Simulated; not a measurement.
In a bare Os wire along [11-20], 7 atoms a period, spin-degenerate bands cross the Fermi level 6 times between Γ and the zone edge.

These are PBE (plane waves to 420 eV, PAW) values and carry that method's errors. Mesh 1×1×22. No spin polarisation, so a magnetic state wasn't tested. Periodic along z alone, with about 11 Å of vacuum beside it. An idealised model, cut from the bulk lattice. It keeps the symmetry and period of its start, so it need not be a minimum against all distortions. Values not marked SOC lack spin–orbit coupling.

Question: What are the conductance and the two-terminal resistance of a perfect, endless piece?

Answer: Each crossing on the half of the zone with k > 0 has a partner at −k, so it gives one mode in each direction. Counting spin there are 12 modes, each carrying e²/h = 38.74 μS. G = 12 × 38.74 = 464.9 μS and R = 1/G = 2.15 kΩ, whatever the length. Scattering by phonons, roughness and contacts can only raise R.
